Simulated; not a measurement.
As (model structure, from the C4 type, I4₁32, No. 214): cohesive energy by level of theory

No measured value is used here.

```csv
level (code),value (eV/atom),cell (Å³/atom)
LDA,3.17,40.05
PBE,2.32,42.74
PBEsol,___,41.11
PBE-D3(BJ),2.51,41.65
r²SCAN,2.13,41.03
```

Task: Some entries are withheld; supply them.

Result: 
- PBEsol, value (eV/atom): 2.64

Each level is taken at its own relaxed cell. Cutoffs differ between the levels. The program's density-functional and Hartree–Fock values are scalar-relativistic unless marked +SOC, with PAW data made under PBE.

A model structure was made by putting elements into a prototype or built by hand; it is no filed structure, need not be a known phase, and can be a saddle point held by its symmetry.
